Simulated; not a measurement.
Starting geometry of a relaxation of a model of amorphous W24Si24, as a machine-learned potential (CHGNet) left it. It is a model cell: composition and starting density were chosen by hand, and all elements were melted together.

```
WSi
1.0
    8.96581     0.00000     0.00000
    0.00000     8.96581     0.00000
    0.00000     0.00000     8.96581
W Si
24 24
Direct
  0.80113   0.52301   0.05979
  0.04188   0.82782   0.65552
  0.55312   0.87113   0.84327
  0.57178   0.31874   0.30722
  0.36666   0.76359   0.60903
  0.99711   0.31898   0.64086
  0.31079   0.57586   0.22664
  0.87020   0.58318   0.58113
  0.29716   0.85316   0.10794
  0.57169   0.01888   0.52839
  0.01724   0.07842   0.45542
  0.88363   0.32383   0.30957
  0.57913   0.16394   0.81915
  0.51519   0.80287   0.32450
  0.35240   0.08805   0.30492
  0.29258   0.13163   0.98335
  0.97689   0.26657   0.97663
  0.23737   0.35280   0.43985
  0.28236   0.07624   0.61639
  0.76871   0.81137   0.13451
  0.28158   0.63443   0.88793
  0.01747   0.98776   0.16675
  0.27546   0.33838   0.76884
  0.49842   0.40636   0.99094
  0.25273   0.90007   0.83284
  0.47114   0.54161   0.45488
  0.04920   0.69849   0.12320
  0.74762   0.24027   0.54077
  0.53081   0.67535   0.05988
  0.04627   0.54829   0.35067
  0.21629   0.40467   0.03251
  0.64661   0.74975   0.58879
  0.81407   0.02173   0.95258
  0.20755   0.86181   0.39213
  0.75112   0.40185   0.79683
  0.93065   0.80797   0.38534
  0.01279   0.52446   0.85515
  0.74834   0.05886   0.29832
  0.80403   0.99323   0.68304
  0.54225   0.01593   0.09381
  0.71505   0.24848   0.07469
  0.13227   0.23300   0.21403
  0.81863   0.73571   0.84090
  0.15871   0.56295   0.62188
  0.50051   0.53359   0.73301
  0.47769   0.28435   0.57473
  0.72072   0.57887   0.33138
  0.06026   0.08581   0.78771
```

Level of theory: PBE, scalar-relativistic without spin-orbit coupling (plane waves to 420 eV, PAW). Sampling: one k-point at (1/4, 1/4, 1/4); Fermi-Dirac width 0.1 eV; no spin polarisation. One k-point is coarse where levels lie close to the Fermi energy, as here: forces can move by some tenths of an eV/Å on a denser mesh. The cell may change its volume and shape.

Neighbours within W-W 3.64 Å, W-Si 3.34 Å, Si-Si 2.64 Å count as bonded.

### Question
What does the relaxation do?

### Answer
The energy falls by 71 meV/atom in 11 steps, and the largest force component goes from 1.19 to 0.030 eV/Å. The calculation finished and met its thresholds. The volume changes by +0.4 %, to 723.6 Å³ (the energy change holds a step of up to some meV/atom where a fresh plane-wave basis is taken at the new cell). Stress components of up to 0.1 GPa stay. Mean coordination at one set of cut-offs (metal atoms count anions alone where O, N, F or Cl are present): W 13.00 to 12.88, Si 7.83 to 7.46.

### Question
Which 6 atoms move most, and how (Å, apart from the cell's own change and a common shift)?

### Answer

```tsv
atom	dx	dy	dz
W12	-0.08	0.33	0.22
Si27	0.10	-0.05	-0.38
Si42	-0.28	-0.22	0.13
Si31	0.08	-0.21	0.25
Si25	-0.24	-0.02	0.20
Si38	0.17	0.26	0.04
```
